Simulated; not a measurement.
Cell and atoms of amorphous Ge$_{45}$Se$_{45}$:

```yaml
crystal:
  lattice:
    - [13.09839, 0.37562, 0.40021]
    - [0.37562, 13.46602, 0.09881]
    - [0.40021, 0.09881, 13.05223]
  atoms:
    - { symbol: Ge, position: [0.03945, 0.88393, 0.63265] }
    - { symbol: Ge, position: [0.81097, 0.93906, 0.16977] }
    - { symbol: Ge, position: [0.22145, 0.49374, 0.94020] }
    - { symbol: Ge, position: [0.25166, 0.99277, 0.43855] }
    - { symbol: Ge, position: [0.27900, 0.90486, 0.18239] }
    - { symbol: Ge, position: [0.02121, 0.58466, 0.22490] }
    - { symbol: Ge, position: [0.26715, 0.27271, 0.33221] }
    - { symbol: Ge, position: [0.75395, 0.71136, 0.58434] }
    - { symbol: Ge, position: [0.05903, 0.36715, 0.49979] }
    - { symbol: Ge, position: [0.62969, 0.27763, 0.71166] }
    - { symbol: Ge, position: [0.56868, 0.69318, 0.20085] }
    - { symbol: Ge, position: [0.56316, 0.75036, 0.81171] }
    - { symbol: Ge, position: [0.32938, 0.74352, 0.97539] }
    - { symbol: Ge, position: [0.47215, 0.18059, 0.71915] }
    - { symbol: Ge, position: [0.04081, 0.33693, 0.78042] }
    - { symbol: Ge, position: [0.19251, 0.02978, 0.89277] }
    - { symbol: Ge, position: [0.68696, 0.86556, 0.93709] }
    - { symbol: Ge, position: [0.40286, 0.23514, 0.89672] }
    - { symbol: Ge, position: [0.79475, 0.75275, 0.25139] }
    - { symbol: Ge, position: [0.06674, 0.12784, 0.12442] }
    - { symbol: Ge, position: [0.26265, 0.60647, 0.39436] }
    - { symbol: Ge, position: [0.70346, 0.01196, 0.56784] }
    - { symbol: Ge, position: [0.29788, 0.49005, 0.11248] }
    - { symbol: Ge, position: [0.00176, 0.89135, 0.28999] }
    - { symbol: Ge, position: [0.34221, 0.59460, 0.58339] }
    - { symbol: Ge, position: [0.48290, 0.68704, 0.48471] }
    - { symbol: Ge, position: [0.84070, 0.17096, 0.35799] }
    - { symbol: Ge, position: [0.94229, 0.04818, 0.82768] }
    - { symbol: Ge, position: [0.43116, 0.09430, 0.48997] }
    - { symbol: Ge, position: [0.64889, 0.49899, 0.57549] }
    - { symbol: Ge, position: [0.43632, 0.50617, 0.33460] }
    - { symbol: Ge, position: [0.26516, 0.73630, 0.69744] }
    - { symbol: Ge, position: [0.80635, 0.38927, 0.08156] }
    - { symbol: Ge, position: [0.91542, 0.61603, 0.96119] }
    - { symbol: Ge, position: [0.54662, 0.84941, 0.08263] }
    - { symbol: Ge, position: [0.56432, 0.94431, 0.36688] }
    - { symbol: Ge, position: [0.07726, 0.09174, 0.48206] }
    - { symbol: Ge, position: [0.03407, 0.45729, 0.93736] }
    - { symbol: Ge, position: [0.65674, 0.40580, 0.85933] }
    - { symbol: Ge, position: [0.92867, 0.54640, 0.63387] }
    - { symbol: Ge, position: [0.81794, 0.74101, 0.84511] }
    - { symbol: Ge, position: [0.62746, 0.21924, 0.08358] }
    - { symbol: Ge, position: [0.45649, 0.97192, 0.96208] }
    - { symbol: Ge, position: [0.34540, 0.38872, 0.53927] }
    - { symbol: Ge, position: [0.86333, 0.26462, 0.58081] }
    - { symbol: Se, position: [0.71200, 0.62385, 0.76994] }
    - { symbol: Se, position: [0.75134, 0.55592, 0.03450] }
    - { symbol: Se, position: [0.56477, 0.78327, 0.61090] }
    - { symbol: Se, position: [0.46911, 0.62412, 0.90187] }
    - { symbol: Se, position: [0.18019, 0.84715, 0.35282] }
    - { symbol: Se, position: [0.25713, 0.32015, 0.14626] }
    - { symbol: Se, position: [0.75973, 0.14063, 0.69934] }
    - { symbol: Se, position: [0.29934, 0.06981, 0.26922] }
    - { symbol: Se, position: [0.69294, 0.34033, 0.21764] }
    - { symbol: Se, position: [0.65125, 0.11469, 0.40943] }
    - { symbol: Se, position: [0.04989, 0.16415, 0.65632] }
    - { symbol: Se, position: [0.71906, 0.84058, 0.40804] }
    - { symbol: Se, position: [0.31995, 0.20889, 0.62380] }
    - { symbol: Se, position: [0.03924, 0.16535, 0.93506] }
    - { symbol: Se, position: [0.92335, 0.00339, 0.44274] }
    - { symbol: Se, position: [0.45677, 0.33126, 0.37468] }
    - { symbol: Se, position: [0.86524, 0.11179, 0.17170] }
    - { symbol: Se, position: [0.77173, 0.27012, 0.94956] }
    - { symbol: Se, position: [0.66626, 0.32242, 0.53252] }
    - { symbol: Se, position: [0.98823, 0.38011, 0.10393] }
    - { symbol: Se, position: [0.27372, 0.35347, 0.82810] }
    - { symbol: Se, position: [0.97859, 0.71633, 0.08752] }
    - { symbol: Se, position: [0.61492, 0.98547, 0.18008] }
    - { symbol: Se, position: [0.46782, 0.46870, 0.66038] }
    - { symbol: Se, position: [0.60493, 0.56505, 0.39629] }
    - { symbol: Se, position: [0.90480, 0.47035, 0.46284] }
    - { symbol: Se, position: [0.35655, 0.11751, 0.03233] }
    - { symbol: Se, position: [0.11110, 0.71338, 0.60117] }
    - { symbol: Se, position: [0.11180, 0.46886, 0.65898] }
    - { symbol: Se, position: [0.17263, 0.44973, 0.36884] }
    - { symbol: Se, position: [0.61326, 0.03079, 0.88403] }
    - { symbol: Se, position: [0.36769, 0.88078, 0.83922] }
    - { symbol: Se, position: [0.05667, 0.22831, 0.35764] }
    - { symbol: Se, position: [0.44226, 0.77914, 0.32467] }
    - { symbol: Se, position: [0.07447, 0.89716, 0.82058] }
    - { symbol: Se, position: [0.50752, 0.01511, 0.64944] }
    - { symbol: Se, position: [0.19264, 0.66342, 0.86786] }
    - { symbol: Se, position: [0.94833, 0.72187, 0.36141] }
    - { symbol: Se, position: [0.85332, 0.92494, 0.98683] }
    - { symbol: Se, position: [0.85915, 0.38880, 0.73179] }
    - { symbol: Se, position: [0.84868, 0.84792, 0.69215] }
    - { symbol: Se, position: [0.50187, 0.34654, 0.98629] }
    - { symbol: Se, position: [0.20924, 0.63668, 0.18843] }
    - { symbol: Se, position: [0.47798, 0.52670, 0.14738] }
    - { symbol: Se, position: [0.12645, 0.94962, 0.07007] }
```

All values below come from PBE-D3(BJ), scalar-relativistic without spin-orbit coupling, PAW (unnamed code default set, large-core Se) (plane waves to 420 eV). Neutral PBE cell, which sets geometry, pressure and energy: sampling: a 2×2×2 Γ-centred mesh; Fermi-Dirac width 0.05 eV; no spin polarisation.

Preparation: random packing, a CHGNet melt and quench, and a DFT relaxation. The hot cell started wider than the set density and was brought back towards it in steps. It is the lowest in DFT energy of 8 quenches. It is a model cell: composition and starting density were chosen by hand, and all elements were melted together. The geometry includes D3(BJ) dispersion. Its density started from a set value of 4.93 and ended at 4.93 g/cm³. The quench (nominally 30 K/ps over its main leg) was far faster than any real one, so the model tends to hold more defects than a real film. One small periodic cell is one sample of the glass; other quenches scatter about these values. Volume and shape were free in the relaxation.

Give the pressure, the energy against reference phases and the spacing of the highest filled and lowest empty levels.


```yaml
Pressure on a 2×2×2 Γ-centred mesh: 0.02 GPa
Largest force and stress component on that mesh (the relaxation ran on one k-point at (1/4, 1/4, 1/4)): 0.08 eV/Å and 0.1 GPa
Energy relative to GeSe (Pnma) (lowest mix at this level among the phases computed, not always the ambient ones): 0.167 eV/atom
Gap on a 2×2×2 Γ-centred mesh (PBE): within the smearing (under twice its width)
```

At PBE and the zone centre, how localised are the states just below and above the Fermi level (participation number: the atoms over which a state spreads)?

The highest filled state is spread over 25.6 atoms' worth, largest on Ge25, with weights by element (charge in smoothed Voronoi cells) Ge 0.53, Se 0.47. The lowest empty state is spread over 30.3 atoms' worth, largest on Se74, with weights by element (charge in smoothed Voronoi cells) Se 0.58, Ge 0.42.

The levels at the Fermi energy are partly filled. A closed spacing in one fast-quenched cell at PBE doesn't show the material to be a metal.

Cut-offs for bonds: Ge-Ge 2.85 Å, Ge-Se 2.92 Å, Se-Se 2.76 Å.
